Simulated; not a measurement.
Subject: the reaction energy. Reaction: CaO (rock salt) + H2O (gas) → Ca(HO)2 (P-3m1). A negative value means that the right-hand side lies lower.

Ca(HO)2 (P-3m1), 5 atoms in the cell, k-point mesh 12×12×8 on the run's own vectors.
```
CaH2O2
1.0
    3.58630     0.00000     0.00000
   -1.79315     3.10582     0.00000
    0.00000     0.00000     4.77661
Ca H O
1 2 2
Direct
  0.00000   0.00000   0.00000
  0.66667   0.33333   0.55717
  0.33333   0.66667   0.44283
  0.66667   0.33333   0.76042
  0.33333   0.66667   0.23958
```

CaO (rock salt, Fm-3m), 2 atoms in the cell, k-point mesh 12×12×12 on the run's own vectors.
```yaml
crystal:
  lattice:
    - [0.00000, 2.39167, 2.39167]
    - [2.39167, 0.00000, 2.39167]
    - [2.39167, 2.39167, 0.00000]
  atoms:
    - { symbol: Ca, position: [0.00000, 0.00000, 0.00000] }
    - { symbol: O, position: [0.50000, 0.50000, 0.50000] }
```

An isolated H2O molecule (singlet) in a box of 11 × 13 × 13 Å.

Plane-wave PAW calculations with the program, its default PAW set, cutoff 420 eV. The structures are at rest with PBE+D3(BJ); other levels are single points on them. HSE06 runs on coarser k-point meshes, mended by the PBE difference between the two meshes. Neutral cells; Fermi-Dirac smearing of at most 0.05 eV in the solids, energies taken to zero width. The lattices are those relaxed with PBE+D3(BJ), so at other levels the solids can be strained, which adds to the spread. A dispersion term (D3(BJ), or D4 for r2SCAN) was computed beside these levels and is taken off wherever the name lacks it. Nuclei at rest; no vibrational terms. No structure search was made; lower ones may exist.

**Question.** What is the computed value (HSE06)?

**Answer.** -1.08 eV, for CaO (rock salt) + H2O (gas) → Ca(HO)2 (P-3m1).

**Question.** List the value at the remaining levels and say how far they part.

**Answer.** 
```tsv
Functional	value (eV)	less HSE06
PBE	-1.01	0.07
```

The levels shown span 0.07 eV, from HSE06 (-1.08) to PBE (-1.01).
